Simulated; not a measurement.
Structures of equal composition on the (111) surface of fcc Pt: a pseudomorphic layer of Mo in the host's stacking; a pseudomorphic layer of Mo in the other hollow. The slabs share one bottom face, and each structure is named by its start. These are constructed structures in small cells; real faces may alloy, dewet or reconstruct in larger ones, and not all known structures of the face are among them. Slabs of six Pt planes under the Mo layer, Fermi-Dirac smearing of 0.1 eV. Bottom of the slabs: a bare face, its two planes held. Relaxed from the named starts with such symmetry as they have, on meshes of like density; energies extrapolated to zero smearing; no spin-orbit coupling, no U. Spin-polarised runs, if any, are marked in brackets, and their order is one that fits the cell; the others ran without spin.

The numbers are results of PBE (plane waves to 420 eV, PAW), not measurements.

Put the candidates in order of energy per 1x1 cell, lowest first, for PBE.

a pseudomorphic layer of Mo in the host's stacking (0.000 eV), a pseudomorphic layer of Mo in the other hollow (0.043 eV)
